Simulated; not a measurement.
Base system: GaAs in the zinc blende structure (space group F-43m, No. 216; a = 5.667 Å).

The other end (x = 1) is InAs in the zinc blende structure (space group F-43m, No. 216): 28.50 Å³/atom, gap 0.08 eV.

Method: r2SCAN, PAW, 500 eV (spin-orbit coupling left out).

Base values:

- Valence-band top at Γ = 0.00, 0.00, 0.00 eV
- Band gap = 0.96 eV

Modification: a fraction x = 0.75 of the Ga sites is given to In, ordered in a cell of 8 atoms (starting symmetry I-42m) and fully relaxed.

Starting cell:

```yaml
crystal:
  lattice:
    - [0.00000, -6.00464, 0.00000]
    - [0.00000, 0.00000, -6.00464]
    - [6.00464, 3.00232, 3.00232]
  atoms:
    - { symbol: As, position: [0.62500, 0.62500, 0.75000] }
    - { symbol: As, position: [0.12500, 0.12500, 0.75000] }
    - { symbol: As, position: [0.37500, 0.87500, 0.25000] }
    - { symbol: As, position: [0.87500, 0.37500, 0.25000] }
    - { symbol: Ga, position: [0.00000, 0.00000, 0.00000] }
    - { symbol: In, position: [0.50000, 0.50000, 0.00000] }
    - { symbol: In, position: [0.75000, 0.25000, 0.50000] }
    - { symbol: In, position: [0.25000, 0.75000, 0.50000] }
```

**Question.** What happens to the mean first-shell distances, valence-band top at Γ and band gap?

**Answer.** The mean first-shell distances is Ga–As 2.472 Å (end compound 2.454 Å), In–As 2.641 Å (end compound 2.645 Å); the valence-band top at Γ (three highest levels, from the VBM) changes from 0.00, 0.00, 0.00 eV to 0.00, 0.00, -0.03 eV; the band gap falls by 0.73 eV (0.96 eV → 0.23 eV).

These are small ordered cells, not random alloys; other orderings at the same x differ. Whether these cells are dynamically stable was not tested. A zero or small gap of In3GaAs4 and InAs can be the functional's error rather than a property of the material.
